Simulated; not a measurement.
## ZnSe: response to strain

Base system: ZnSe in the zinc blende structure (space group F-43m, No. 216).

```
CELL_PARAMETERS angstrom
      0.00000     2.86650     2.86650
      2.86650     0.00000     2.86650
      2.86650     2.86650     0.00000
ATOMIC_POSITIONS crystal
  Zn 0.00000 0.00000 0.00000
  Se 0.25000 0.25000 0.25000
```

Cartesian axes are those of the cell as printed.

Strains are applied to the cell and any free atomic positions relax; under biaxial strain the out-of-plane vector relaxes too.

The values are results of Kohn–Sham DFT with the PBE functional, run with PAW and 420 eV plane waves, spin-orbit coupling left out, not measurements.

Notes on the quantities. energy relative to the base: free energy F.

```tsv
case	volume per atom	band gap	energy relative to the base
base	23.55 Å³	1.15 eV	0 meV/atom
biaxial strain −3.00 %, plane normal [001], relaxed out of plane	22.90 Å³	1.16 eV	+10 meV/atom
biaxial strain −2.50 %, plane normal [001], relaxed out of plane	23.01 Å³	1.16 eV	+7.1 meV/atom
biaxial strain −2.00 %, plane normal [001], relaxed out of plane	23.12 Å³	1.16 eV	+4.5 meV/atom
biaxial strain −0.50 %, plane normal [001], relaxed out of plane	23.45 Å³	1.16 eV	+0.3 meV/atom
biaxial strain +0.50 %, plane normal [001], relaxed out of plane	23.65 Å³	1.11 eV	+0.3 meV/atom
biaxial strain +1.00 %, plane normal [001], relaxed out of plane	23.75 Å³	1.07 eV	+1.1 meV/atom
biaxial strain +1.50 %, plane normal [001], relaxed out of plane	?	?	?
biaxial strain +2.50 %, plane normal [001], relaxed out of plane	24.03 Å³	0.95 eV	+6.4 meV/atom
biaxial strain +3.00 %, plane normal [001], relaxed out of plane	24.12 Å³	0.91 eV	+9.2 meV/atom
```

Question: What belongs in the blanks?

Answer: 
- biaxial strain +1.50 %, plane normal [001], relaxed out of plane, volume per atom: 23.85 Å³
- biaxial strain +1.50 %, plane normal [001], relaxed out of plane, band gap: 1.03 eV
- biaxial strain +1.50 %, plane normal [001], relaxed out of plane, energy relative to the base: +2.4 meV/atom

Whether these cells are dynamically stable was not tested.
